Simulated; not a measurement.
A 48-atom cell of Mo on the W site in monolayer 1H WSe2, charge 0, off equilibrium (a step of a relaxation). Computed with PBE, PAW (plane waves to 420 eV). 3×3×1 Γ-centred k-points, no spin polarisation. The relaxation began from host sites, with small random moves.

```
48
Lattice="13.281 0.000 0.000 -6.640 11.502 0.000 0.000 0.000 20.000" Properties=species:S:1:pos:R:3 pbc="T T T"
Mo    -0.015     1.913     9.942
Se     1.664     1.007    11.713
Se     1.635     1.010     8.305
W     -1.695     4.774     9.955
Se    -0.007     3.876    11.636
Se     0.013     3.814     8.377
W     -3.325     7.662    10.006
Se    -1.657     6.701    11.678
Se    -1.665     6.713     8.328
W     -5.035    10.565     9.987
Se    -3.312     9.588    11.677
Se    -3.312     9.583     8.322
W      3.275     1.956    10.008
Se     4.978     0.960    11.670
Se     4.979     0.954     8.314
W      1.608     4.789    10.030
Se     3.312     3.837    11.678
Se     3.327     3.837     8.317
W      0.000     7.666    10.009
Se     1.656     6.706    11.685
Se     1.655     6.715     8.327
W     -1.662    10.544    10.009
Se     0.004     9.592    11.682
Se     0.004     9.579     8.316
W      6.642     1.925    10.005
Se     8.304     0.966    11.674
Se     8.293     0.954     8.319
W      4.979     4.794     9.991
Se     6.641     3.829    11.685
Se     6.648     3.838     8.319
W      3.315     7.674     9.995
Se     4.982     6.712    11.687
Se     4.977     6.701     8.319
W      1.653    10.537    10.000
Se     3.316     9.591    11.683
Se     3.318     9.578     8.328
W      9.984     1.952     9.957
Se    11.665     0.977    11.714
Se    11.595     0.983     8.273
W      8.297     4.799    10.005
Se     9.967     3.837    11.684
Se     9.969     3.832     8.320
W      6.637     7.668    10.008
Se     8.297     6.709    11.670
Se     8.296     6.706     8.315
W      5.037    10.528    10.011
Se     6.648     9.584    11.673
Se     6.636     9.577     8.321
```

Q: Which atoms (counted from 1) feel the largest forces, and how much energy is released by the end of this relaxation?

A: 
```
atom     Fx     Fy     Fz  size (eV/Å)
----  -----  -----  -----  -----------
W16    1.42   0.48  -0.74         1.67
Mo1    0.07  -0.03   1.66         1.66
W46   -1.27   0.77  -0.23         1.50
W37   -0.24  -0.86   1.17         1.47
Se6   -0.28   0.38  -1.23         1.32
W4     0.50   0.57   1.07         1.31
```
Relaxation lowers the energy by 0.44 eV.
